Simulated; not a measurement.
(Hf,Si)O2: Hf5O16Si3

A 24-atom cell of (Hf,Si)O2 started in the polar orthorhombic (Pca2_1) structure, site fractions Hf 0.625, Si 0.375, short-range order +0.20 among the nearest mixed sites of the first mixed sublattice (0 is random, a negative value favours unlike neighbours), space group P1 at the end.

Methods: PBE (plane waves to 420 eV, PAW); HSE06 (plane waves to 420 eV, PAW). Geometries and values that name no level are of the first. Spin–orbit coupling is left out; PBE gaps are too small against experiment. Its k-point mesh 4×2×4, Fermi–Dirac width 0.01 eV. HSE06 ran on meshes of its own (3×2×3); its edges and gaps are taken over the mesh and over extra points off it, mostly where PBE has its edges.

volume per atom: 10.58 Å³
Hf–O bonds (within 1.22 times the sum of covalent radii): 2.194 Å on average, from 1.973 to 2.931 (35)
O–Si bonds (within 1.22 times the sum of covalent radii): 1.789 Å on average, from 1.694 to 1.941 (16)
check of the structure type: not passed: over a tenth of the atoms count other neighbours than the ideal type within 1.2 times their shortest bond (scaled by covalent radii), so no mixing enthalpy is given
PBE gap over the mesh and listed points off it: 4.56 eV
HSE06 gap (3×2×3 mesh): 6.28 eV

```yaml
crystal:
  lattice:
    - [5.39143, -0.08858, -0.01445]
    - [-0.17142, 9.37024, -0.18680]
    - [-0.01776, -0.09624, 5.02775]
  atoms:
    - { symbol: Si, position: [0.53811, 0.37829, 0.24213] }
    - { symbol: Hf, position: [0.55728, 0.89811, 0.34921] }
    - { symbol: Hf, position: [0.91505, 0.34690, 0.75871] }
    - { symbol: Hf, position: [0.97258, 0.89420, 0.84906] }
    - { symbol: Si, position: [0.41275, 0.11836, 0.81072] }
    - { symbol: Hf, position: [0.45882, 0.61355, 0.81611] }
    - { symbol: Si, position: [0.12175, 0.13568, 0.27857] }
    - { symbol: Hf, position: [0.02767, 0.61662, 0.31916] }
    - { symbol: O, position: [0.77339, 0.48788, 0.07002] }
    - { symbol: O, position: [0.88878, 0.00613, 0.19312] }
    - { symbol: O, position: [0.64110, 0.47080, 0.53614] }
    - { symbol: O, position: [0.65853, 0.02291, 0.69040] }
    - { symbol: O, position: [0.21208, 0.02636, 0.57194] }
    - { symbol: O, position: [0.13627, 0.50854, 0.64200] }
    - { symbol: O, position: [0.33882, 0.01168, 0.07681] }
    - { symbol: O, position: [0.31559, 0.48453, 0.12904] }
    - { symbol: O, position: [0.38287, 0.24367, 0.39947] }
    - { symbol: O, position: [0.34820, 0.73861, 0.50644] }
    - { symbol: O, position: [0.13486, 0.20685, 0.94146] }
    - { symbol: O, position: [0.15941, 0.73284, 0.00690] }
    - { symbol: O, position: [0.58792, 0.25974, 0.94433] }
    - { symbol: O, position: [0.66396, 0.77537, 0.01527] }
    - { symbol: O, position: [0.91311, 0.25144, 0.40189] }
    - { symbol: O, position: [0.84112, 0.77094, 0.52309] }
```
